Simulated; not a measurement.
## Relaxation of cell and atoms of W2C (P-3m1, 3 atoms in the cell) at several settings

```xyz
3
Lattice="3.0701 0.0000 0.0000 -1.5350 2.6587 0.0000 0.0000 0.0000 4.6784" Properties=species:S:1:pos:R:3 pbc="T T T"
W      0.0000     1.7725     3.4917
W      1.5350     0.8862     1.1868
C      0.0000     0.0000     0.0000
```

Base: the program with PBE. Its settings: kpoints.mp_grid.grid = 8 8 5; hamiltonian.xc = pbe; hamiltonian.pseudopotentials = {kind: paw} (the program's default PAW files); scf.occupations.method = gaussian; scf.occupations.width = 0.1 eV. Starting volume 12.73 Å³ per atom.

Each line gives the change from the base single point and the result:

- relax: default → cell and atoms; relax.cell.p_target: default → 10 GPa: pressure 10.01 GPa; largest force (vector length) 0.001 eV/Å; final cell a = b = 3.0373 Å, c = 4.6152 Å, α = β = 90.00°, γ = 120.00°; final volume per atom 12.29 Å³; relaxation steps 8; free energy against the base single point 10.7 meV/atom.
- hamiltonian.xc: pbe → revpbe; relax: default → cell and atoms [DFT, revPBE, plane waves, default PAW files made with PBE]: pressure -0.01 GPa; largest force (vector length) 0.002 eV/Å; final cell a = b = 3.082 Å, c = 4.660 Å, α = β = 90.00°, γ = 120.00°; final volume per atom 12.78 Å³; relaxation steps 6.

The starting cell comes from a database of computed structures (which also holds hypothetical and non-ambient phases and stackings), without a prior relaxation at this level. Spin polarisation is off. The program's pressure includes its estimate of the finite-basis (Pulay) stress.

Left out of this page: 1 run of the series outside the window shown, repeating another row's setting, or not comparable.

Keys are those of the program.
